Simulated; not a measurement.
# Effect of biaxial strain −1.50 %, plane normal [001], relaxed out of plane on SnSe2

Base system: SnSe$_{2}$ in the CdI2 type structure (space group P-3m1, No. 164; a = 3.840 Å, c = 6.007 Å; layered, stacked along the Cartesian z axis). Axes: x lies along a and z along c of the hexagonal cell.

Perturbation: compressive biaxial strain of 1.50 % in the plane normal to [001], as in epitaxy on a mismatched substrate; the out-of-plane cell vector and the atoms relax.

The values are results of PBE-D3(BJ), without spin-orbit coupling, not measurements. k-mesh 10×10×6 (Γ-centred); smearing 0.05 eV (Fermi–Dirac).

The space group remains P-3m1 (No. 164) and the pressure (mean of the normal stresses, compression positive) goes from zero to 1.20 GPa. The band gap rises by 0.13 eV, from 0.36 eV to 0.49 eV and the gap stays indirect between the same points by symmetry: K–Γ (79 % along) → k = (0, 0.400, 1/3) in the base's primitive reciprocal basis. The smallest direct gap rises by 0.34 eV to 1.16 eV and the width of the top valence band decreases by 0.07 eV to 1.92 eV. The out-of-plane strain amounts to +1.61 % and the ratio −ε⊥/ε∥ comes out as 1.07. The mean in-plane stress (compression positive) comes out as +1.8 GPa.

No phonon test of stability was made.
